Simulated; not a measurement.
## Ag, response to strain

Take Ag in the fcc (Cu type) structure (space group Fm-3m, No. 225; a = 4.149 Å; relaxed with 0.1 eV smearing) as the base. Axes: x, y, z lie along the cube axes.

Strains are applied to the cell and any free atomic positions relax; under biaxial strain the out-of-plane vector relaxes too; under stress the whole cell relaxes.

Method: PBE (plane waves to 420 eV, PAW, spin-orbit coupling left out), earlier PAW set.

Notes on the quantities. pressure: mean of the normal stresses, compression positive.

```json
[
 {"variant": "base", "pressure": "0.0 GPa", "shortest interatomic distance": "5.544 bohr", "space group": "Fm-3m (No. 225)"},
 {"variant": "biaxial strain −1.12 %, plane normal [001], relaxed out of plane", "pressure": "0.6 GPa", "shortest interatomic distance": "5.482 bohr", "space group": "I4/mmm (No. 139)"},
 {"variant": "biaxial strain +1.43 %, plane normal [001], relaxed out of plane", "pressure": "-0.6 GPa", "shortest interatomic distance": "5.525 bohr", "space group": "I4/mmm (No. 139)"},
 {"variant": "biaxial strain +4.88 %, plane normal [001], relaxed out of plane", "pressure": "-1.2 GPa", "shortest interatomic distance": "5.481 bohr", "space group": "I4/mmm (No. 139)"},
 {"variant": "isotropic strain −0.55 %", "pressure": "…", "shortest interatomic distance": "5.513 bohr", "space group": "Fm-3m (No. 225)"},
 {"variant": "uniaxial strain ε_xx = −1.43 %", "pressure": "1.4 GPa", "shortest interatomic distance": "…", "space group": "I4/mmm (No. 139)"},
 {"variant": "uniaxial strain ε_xx = +3.05 %", "pressure": "-2.5 GPa", "shortest interatomic distance": "5.544 bohr", "space group": "I4/mmm (No. 139)"},
 {"variant": "uniaxial strain ε_yy = −0.41 %", "pressure": "0.4 GPa", "shortest interatomic distance": "5.533 bohr", "space group": "I4/mmm (No. 139)"},
 {"variant": "uniaxial strain ε_zz = −1.55 %", "pressure": "…", "shortest interatomic distance": "…", "space group": "I4/mmm (No. 139)"},
 {"variant": "uniaxial stress, 2 GPa tension along x", "pressure": "–", "shortest interatomic distance": "5.453 bohr", "space group": "I4/mmm (No. 139)"}
]
```

Task: Some entries are withheld; estimate them.

Result: 
- isotropic strain −0.55 %, pressure: 1.6 GPa
- uniaxial strain ε_xx = −1.43 %, shortest interatomic distance: 5.504 bohr
- uniaxial strain ε_zz = −1.55 %, pressure: 1.5 GPa
- uniaxial strain ε_zz = −1.55 %, shortest interatomic distance: 5.501 bohr

Stability under load was not tested beyond the relaxation.

The program is a code for electronic structure.
